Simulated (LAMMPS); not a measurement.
MD of CdSe (zinc blende) with 25 % of Cd sites Hg at zero pressure over temperature, 4096 atoms; each row names its start.

All values are model results, not measurements: classical MD, pair style sw, file CdTeZnSeHgS0.sw; code LAMMPS.

```csv
"T (K), start",state,volume,enthalpy,"first peak of g(r), Cd-Se",coordination number of Cd by Se,D(Cd),D(Hg),D(Se)
"300, crystal",crystal; no diffusion seen in 30 ps,27.9722 ± 0.0002 Å³/atom,-2.2483 ± 0.0001 eV/atom,"2.62 Å, height 16.9",4.00 (counted to 3.62 Å),-,-,-
"970, crystal",crystal; no diffusion seen in 30 ps,28.3371 ± 0.0010 Å³/atom,-2.0670 ± 0.0002 eV/atom,"2.63 Å, height 9.2",4.00 (counted to 3.66 Å),-,-,-
"1320, melt",liquid,30.67 ± 0.06 Å³/atom,-1.627 ± 0.006 eV/atom,"2.67 Å, height 6.1",3.82 (counted to 3.46 Å),-,(9.1 ± 0.3) × 10^-6 cm²/s,-
"1600, melt",liquid,31.83 ± 0.03 Å³/atom,-1.439 ± 0.001 eV/atom,"2.71 Å, height 4.7",3.79 (counted to 3.58 Å),(2.82 ± 0.08) × 10^-5 cm²/s,(5.0 ± 0.1) × 10^-5 cm²/s,(3.12 ± 0.08) × 10^-5 cm²/s
"1940, melt",liquid,34.22 ± 0.09 Å³/atom,-1.250 ± 0.002 eV/atom,"2.73 Å, height 4.0",3.62 (counted to 3.62 Å),(9.0 ± 0.2) × 10^-5 cm²/s,(1.30 ± 0.07) × 10^-4 cm²/s,(9.0 ± 0.1) × 10^-5 cm²/s
```

Caution (rows 300, crystal; 970, crystal): the random arrangement on this lattice is imposed, and need not be a phase that exists in equilibrium.

Caution (rows 970, crystal; 1320, melt; 1600, melt; 1940, melt): a run this short can hold a crystal over, or a liquid under, the potential's own melting point, which these runs don't give.

Caution (row 1320, melt): enthalpy drifts during the constant-pressure average: a transition or slow ageing; fluctuation values are void. Cd and Se move too, but their mean squared displacements still grow more slowly than linearly with time, so no D is given for them; the dashes don't mean that they stand still.

Caution (rows 1320, melt; 1600, melt; 1940, melt): the real solid solution melts over a range of temperature, not at one point, and loses its more volatile elements when open.

States go by the mean squared displacement: a species diffuses where it passes 1.5 Å², still rises and gives D over 1e-6 cm²/s; a crystal has left its structure where atoms lie 0.35 Å off their sites on average or a cubic box changes its shape by 3 %, or the axial ratios of another lie 8 % off the starting cell's, which the potential's own relaxation can also do.

Errors of D are the spread over four groups of atoms in one short run; a floor of about 5 %, a picked value, is safer.

Errors shown are sampling errors alone.
